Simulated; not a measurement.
Start from MgS in the rock salt structure (space group Fm-3m, No. 225; a = 5.230 Å). Axes: x, y, z lie along the cube axes.

Calculations: DFT with PBE, PAW potentials and a 420 eV plane-wave cutoff, without spin-orbit coupling.

Strains are applied to the cell and any free atomic positions relax; under biaxial strain the out-of-plane vector relaxes too.

One change was made to it. Results:

| quantity | base | after |
|---|---|---|
| energy relative to the base (free energy F) | 0 meV/atom | +12 meV/atom |
| pressure (mean of the normal stresses, compression positive) | 0.00 GPa | 3.06 GPa |
| electron mass | 0.52 mₑ along k, 0.29 mₑ across (at X) | 0.51 mₑ along k, 0.30 mₑ across (at X) |

Q: Which of these changes matches the shifts?
A) biaxial strain −1.00 %, plane normal [001], relaxed out of plane
B) biaxial strain +1.00 %, plane normal [001], relaxed out of plane
C) biaxial strain −2.50 %, plane normal [001], relaxed out of plane
D) biaxial strain −2.00 %, plane normal [001], relaxed out of plane
E) biaxial strain +3.00 %, plane normal [001], relaxed out of plane

A: C, biaxial strain −2.50 %, plane normal [001], relaxed out of plane. For comparison, the energy relative to the base in the other runs: biaxial strain +3.00 %, plane normal [001], relaxed out of plane gives +14 meV/atom; biaxial strain −2.00 %, plane normal [001], relaxed out of plane gives +7.5 meV/atom; biaxial strain −1.00 %, plane normal [001], relaxed out of plane gives +1.8 meV/atom; biaxial strain +1.00 %, plane normal [001], relaxed out of plane gives +1.7 meV/atom.

The levels and masses belong to the bands next to the band gap. Effective masses come from finite differences of ±0.01 Å⁻¹. Along k means along the line from Γ to the band edge. Whether these cells are dynamically stable was not tested.
